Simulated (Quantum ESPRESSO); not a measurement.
# Worked example: self-consistent single point of TlInSe₂ (I4/mcm, 8 atoms in the cell) in Quantum ESPRESSO

Computed with PBEsol, GBRV 1.5 ultrasoft (PBESOL) pseudopotentials (plane waves; Quantum ESPRESSO).

This input was run:

```fortran
&control
   calculation = 'scf',
   prefix = 'pwscf',
   outdir = './work',
   pseudo_dir = './',
   tprnfor = .true.,
   tstress = .true.,
/
&system
   ibrav = 0,
   nat = 8,
   ntyp = 3,
   ecutwfc = 40,
   ecutrho = 200,
   occupations = 'smearing',
   smearing = 'fermi-dirac',
   degauss = 0.00147,
/
&electrons
   conv_thr = 1.0d-10,
/
ATOMIC_SPECIES
Tl   204.3800  tl_pbesol_v1.2.uspp.F.UPF
In   114.8180  in_pbesol_v1.4.uspp.F.UPF
Se    78.9710  se_pbesol_v1.uspp.F.UPF
CELL_PARAMETERS angstrom
  -4.0998710000     4.0998710000     3.4773940000
   4.0998710000    -4.0998710000     3.4773940000
   4.0998710000     4.0998710000    -3.4773940000
ATOMIC_POSITIONS angstrom
Tl    0.0000000000    0.0000000000    5.2160910000
Tl    0.0000000000    0.0000000000    1.7386970000
In    4.0998710000    0.0000000000    1.7386970000
In    0.0000000000    4.0998710000    1.7386970000
Se    2.7003390354    1.3995319646    3.4773940000
Se    1.3995319646    2.7003390354    0.0000000000
Se   -1.3995319646    2.7003390354    3.4773940000
Se    5.4994029646    1.3995319646    0.0000000000
K_POINTS automatic
3 3 3  0 0 0
```

Log, with long lists cut:

```
     Message from routine setup:
     using ibrav=0 with symmetry is DISCOURAGED, use correct ibrav instead
     G-vector sticks info
     --------------------
     sticks:   dense  smooth     PW     G-vecs:    dense   smooth      PW
     Sum        2289    1835    507                75281    53967    7937

     bravais-lattice index     =            0
     lattice parameter (alat)  =      12.7763  a.u.
     unit-cell volume          =    1577.7961 (a.u.)^3
     number of atoms/cell      =            8
     number of atomic types    =            3
     number of electrons       =        76.00
     number of Kohn-Sham states=           46
     kinetic-energy cutoff     =      40.0000  Ry
     charge density cutoff     =     200.0000  Ry
     scf convergence threshold =      1.0E-10
     mixing beta               =       0.7000
     number of iterations used =            8  plain     mixing
     Exchange-correlation= SLA  PW   PSX  PSC
                           (   1   4  10   8   0   0   0)

     crystal axes: (cart. coord. in units of alat)
               a(1) = (  -0.606407   0.606407   0.514337 )
               a(2) = (   0.606407  -0.606407   0.514337 )
               a(3) = (   0.606407   0.606407  -0.514337 )

     reciprocal axes: (cart. coord. in units 2 pi/alat)
               b(1) = (  0.000000  0.824529  0.972126 )
               b(2) = (  0.824529  0.000000  0.972126 )
               b(3) = (  0.824529  0.824529  0.000000 )

     ./tl_pbesol_v1.2.uspp.F.UPF
     Pseudo is Ultrasoft + core correction, Zval = 13.0
     Using radial grid of  899 points,  6 beta functions with:
     Q(r) pseudized with  6 coefficients,  rinner =    1.100   1.100   1.100
                                                       1.100   1.100

     ./in_pbesol_v1.4.uspp.F.UPF
     Pseudo is Ultrasoft + core correction, Zval = 13.0
     Using radial grid of  889 points,  6 beta functions with:
     Q(r) pseudized with  6 coefficients,  rinner =    1.400   1.400   1.400
                                                       1.400   1.400

     ./se_pbesol_v1.uspp.F.UPF
     Pseudo is Ultrasoft + core correction, Zval =  6.0
     Using radial grid of  877 points,  6 beta functions with:
     Q(r) pseudized with  8 coefficients,  rinner =    1.300   1.300   1.300
                                                       1.300   1.300

     atomic species   valence    mass     pseudopotential
     Tl               13.00   204.38000     Tl( 1.00)
     In               13.00   114.81800     In( 1.00)
     Se                6.00    78.97100     Se( 1.00)

     16 Sym. Ops., with inversion, found ( 8 have fractional translation)

   Cartesian axes

     site n.     atom                  positions (alat units)
         1        Tl     tau(   1) = (   0.0000000   0.0000000   0.7715051  )
         2        Tl     tau(   2) = (   0.0000000   0.0000000   0.2571684  )
         3        In     tau(   3) = (   0.6064065   0.0000000   0.2571684  )
         4        In     tau(   4) = (   0.0000000   0.6064065   0.2571684  )
         5        Se     tau(   5) = (   0.3994036   0.2070029   0.5143368  )
         6        Se     tau(   6) = (   0.2070029   0.3994036   0.0000000  )
         7        Se     tau(   7) = (  -0.2070029   0.3994036   0.5143368  )
         8        Se     tau(   8) = (   0.8134094   0.2070029   0.0000000  )

     number of k points=     6  Fermi-Dirac smearing, width (Ry)=  0.0015
                       cart. coord. in units 2pi/alat
        k(    1) = (   0.0000000   0.0000000   0.0000000), wk =   0.0740741
        k(    2) = (   0.2748431   0.2748431   0.0000000), wk =   0.2962963
        k(    3) = (   0.2748431   0.0000000   0.3240419), wk =   0.5925926
        k(    4) = (   0.5496863   0.2748431   0.3240419), wk =   0.5925926
        k(    5) = (  -0.0000000  -0.0000000   0.6480838), wk =   0.1481481
        k(    6) = (  -0.0000000   0.5496863  -0.0000000), wk =   0.2962963

     Dense  grid:    75281 G-vectors     FFT dimensions: (  60,  60,  60)

     Smooth grid:    53967 G-vectors     FFT dimensions: (  54,  54,  54)

     Initial potential from superposition of free atoms

     starting charge      72.9909, renormalised to      76.0000

     negative rho (up, down):  9.913E-02 0.000E+00

     Self-consistent Calculation

     iteration #  1     ecut=    40.00 Ry     beta= 0.70
     Davidson diagonalization with overlap
     ethr =  1.00E-02,  avg # of iterations =  2.8

     negative rho (up, down):  9.444E-02 0.000E+00

     total energy              =    -728.50822257 Ry
     estimated scf accuracy    <       2.02370775 Ry

     iteration #  2     ecut=    40.00 Ry     beta= 0.70
     Davidson diagonalization with overlap
     ethr =  2.66E-03,  avg # of iterations =  2.7

     negative rho (up, down):  9.531E-02 0.000E+00

     total energy              =    -729.15186594 Ry
     estimated scf accuracy    <       0.56354027 Ry

     iteration #  3     ecut=    40.00 Ry     beta= 0.70
     Davidson diagonalization with overlap
     ethr =  7.42E-04,  avg # of iterations =  2.2

     negative rho (up, down):  9.565E-02 0.000E+00

     total energy              =    -729.28075496 Ry
     estimated scf accuracy    <       0.01602466 Ry

   [... 6 blocks of this kind left out ...]

     iteration # 10     ecut=    40.00 Ry     beta= 0.70
     Davidson diagonalization with overlap
     ethr =  4.94E-12,  avg # of iterations =  7.0

     negative rho (up, down):  9.480E-02 0.000E+00

     total energy              =    -729.28619716 Ry
     estimated scf accuracy    <          7.1E-10 Ry

     iteration # 11     ecut=    40.00 Ry     beta= 0.70
     Davidson diagonalization with overlap
     ethr =  9.36E-13,  avg # of iterations =  5.2

     negative rho (up, down):  9.480E-02 0.000E+00

     End of self-consistent calculation

          k = 0.0000 0.0000 0.0000 (  6765 PWs)   bands (ev):

    -8.3109  -8.3109  -8.1803  -8.1488  -8.0030  -7.9702  -7.9702  -7.9563
    -7.9396  -7.8322  -6.6714  -5.6870  -5.3917  -5.3917  -4.7126  -4.4146
    -4.4116  -4.4116  -4.3966  -4.3830  -4.3353  -4.3353  -4.3342  -4.2482
     0.3950   1.1807   1.9760   2.2537   2.3496   2.9027   2.9027   3.1353
     3.1353   3.6503   5.1675   5.2540   5.2540   5.3905   8.0863   9.0731
     9.1596   9.9938   9.9938  11.0899  11.0899  11.3584

          k = 0.2748 0.2748 0.0000 (  6732 PWs)   bands (ev):

    -8.3104  -8.3087  -8.1718  -8.1468  -8.0047  -7.9706  -7.9702  -7.9566
    -7.9383  -7.8325  -6.4962  -5.7170  -5.5832  -5.3520  -4.7122  -4.5089
    -4.4299  -4.3919  -4.3881  -4.3775  -4.3601  -4.3368  -4.3352  -4.2521
     0.2493   0.8542   1.3825   1.6809   2.6510   3.1672   3.8379   3.9714
     4.0707   4.3656   4.7478   4.9707   5.4853   5.5688   7.7981   8.1393
     8.3614   9.5297   9.6654  10.0977  10.8097  11.2764

   [... 4 blocks of this kind left out ...]

     the Fermi energy is     6.5411 ev

!    total energy              =    -729.28619716 Ry
     estimated scf accuracy    <          1.2E-11 Ry
     smearing contrib. (-TS)   =      -0.00000000 Ry
     internal energy E=F+TS    =    -729.28619716 Ry

     The total energy is F=E-TS. E is the sum of the following terms:
     one-electron contribution =    -183.19411071 Ry
     hartree contribution      =     142.01778235 Ry
     xc contribution           =    -315.80160920 Ry
     ewald contribution        =    -372.30825960 Ry

     convergence has been achieved in  11 iterations

     negative rho (up, down):  9.480E-02 0.000E+00

     Forces acting on atoms (cartesian axes, Ry/au):

     atom    1 type  1   force =    -0.00000000    0.00000000    0.00000000
     atom    2 type  1   force =     0.00000000    0.00000000    0.00000000
     atom    3 type  2   force =     0.00000000    0.00000000    0.00000000
     atom    4 type  2   force =     0.00000000    0.00000000    0.00000000
     atom    5 type  3   force =     0.00021312   -0.00021312    0.00000000
     atom    6 type  3   force =    -0.00021312    0.00021312    0.00000000
     atom    7 type  3   force =     0.00021312    0.00021312    0.00000000
     atom    8 type  3   force =    -0.00021312   -0.00021312   -0.00000000

     Total force =     0.000603     Total SCF correction =     0.000000

     negative rho (up, down):  9.480E-02 0.000E+00
          total   stress  (Ry/bohr**3)                   (kbar)     P=      -25.42
  -0.00016283   0.00000000   0.00000000          -23.95        0.00        0.00
   0.00000000  -0.00016283  -0.00000000            0.00      -23.95       -0.00
  -0.00000000  -0.00000000  -0.00019274           -0.00       -0.00      -28.35

   JOB DONE.
```

The run converged in 11 iterations.

The starting cell comes from a database of computed structures (which also holds hypothetical and non-ambient phases and stackings), without a prior relaxation at this level. Its lattice was rescaled by a random factor within 2.5 % of one.

Cost on one core of a shared machine: roughly 90 s.
